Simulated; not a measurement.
LiI with two functionals, uniaxial strain ε_xx = +5.91 %

Base system: LiI in the rock salt structure (space group Fm-3m, No. 225; a = 6.019 Å). Axes: x, y, z lie along the cube axes.

(Cell as relaxed with PBE.)

Levels (PAW): PBE (420 eV, no SOC); r2SCAN (500 eV, no spin-orbit coupling).

Each level relaxes its own structure.

```csv
base,PBE,r2SCAN
volume per atom,27.26 Å³,27.25 Å³
lattice parameter a,6.019 Å,6.018 Å
band gap,4.25 eV,5.00 eV
```

Perturbation: uniaxial strain ε_xx = +5.91 %, all other strain components held at zero; the atoms relax in the strained cell.

| quantity | PBE | r2SCAN |
|---|---|---|
| stress (xx, yy, zz, yz, xz, xy; compression positive) | (-1.32, -0.66, -0.66, 0.00, 0.00, 0.00) GPa | (-1.45, -0.67, -0.67, 0.00, 0.00, 0.00) GPa |
| band gap | 3.97 eV | 4.81 eV |
| hole mass | 0.36 mₑ along x, 1.4 mₑ across (at Γ) | 0.38 mₑ along x, 1.4 mₑ across (at Γ) |
| energy relative to the base (free energy F) | +7.6 meV/atom | +8.3 meV/atom |

PBE's band gap lies 0.848 eV below r2SCAN's; PBE's energy relative to the base lies 0.7 meV/atom below r2SCAN's. Neither level is exact; r2SCAN is the comparison here, not a measurement.

With I present, leaving out spin-orbit coupling can change the band edges. Effective masses come from finite differences of ±0.01 Å⁻¹. Whether these cells are dynamically stable was not tested.
